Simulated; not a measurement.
Rock-salt BN (model structure) was calculated with PBE-D4 (plane waves, PAW).

Numerical settings: plane-wave cutoff 500 eV, 20×20×20 k mesh, Fermi–Dirac smearing 0.05 eV, scalar-relativistic PAW data made under PBE.

Cell (relaxed at this level):

```
CELL_PARAMETERS angstrom
      0.00000     1.74152     1.74152
      1.74152     0.00000     1.74152
      1.74152     1.74152     0.00000
ATOMIC_POSITIONS crystal
  B  0.00000 0.00000 0.00000
  N  0.50000 0.50000 0.50000
```

Problem. Give the computed band gap.

Solution. 
- band gap: 1.28 eV (on the SCF k mesh)

Note: the relaxation could raise the start's symmetry but not lower it, so the cell can be a saddle point.

Computed values are for the static lattice.

It cost about 30 core-seconds (a rough figure) of CPU time.

A model structure was made by putting elements into a prototype or built by hand; it is no filed structure, need not be a known phase, and can be a saddle point held by its symmetry.
